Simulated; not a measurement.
The parent structure is Pd in the fcc (Cu type) structure (space group Fm-3m, No. 225; a = 3.9455 Å; relaxed with 0.1 eV smearing). Axes: x, y, z lie along the cube axes.

All numbers come from PBE (PAW; 420 eV plane waves; no spin-orbit coupling).

For the base:

```
Property    Value
--------  -------
Pressure  0.0 GPa
```

It is then changed as follows: compressive biaxial strain of 2.00 % in the plane normal to [001], as in epitaxy on a mismatched substrate; the out-of-plane cell vector and the atoms relax.

### Question
Estimate the effect on the ratio −ε⊥/ε∥.

### Answer
The ratio −ε⊥/ε∥ amounts to 1.46.

### Question
Predict the new pressure.

### Answer
The pressure (mean of the normal stresses, compression positive) goes from zero to 2.1 GPa.

### Question
What does the calculation give for the energy relative to the base after the change?

### Answer
The energy increases by 5.8 meV/atom.

No phonon test of stability was made. All final runs are without spin polarisation.
